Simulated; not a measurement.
We consider spinel ZnAl₂O₄, described by r²SCAN (plane waves, PAW).

Settings: plane-wave cutoff 600 eV, 6×6×6 k mesh, scalar-relativistic PAW data made under PBE.

Computed at the level's own relaxed cell.

Hill averages of the elastic tensor: K = 212.6 GPa, G = 110.0 GPa. Volume 9.414 Å³/atom, mean atomic mass 26.196 u.

Work out the density, the sound velocities of a polycrystal and the elastic Debye temperature at this level.

ρ = 1.66054 × 26.196/9.414 = 4.621 g/cm³. v_l = √[(K + 4G/3)/ρ] = 8.817 km/s and v_t = √(G/ρ) = 4.879 km/s. The mean follows from 3/v_m³ = 1/v_l³ + 2/v_t³: v_m = 5.436 km/s. Θ_D = (ħ/k_B) v_m (6π²/V)^(1/3) = 76.38 K Å s/km × 5.436 × 1.8460 Å⁻¹ = 766 K, counting all atoms of the cell.
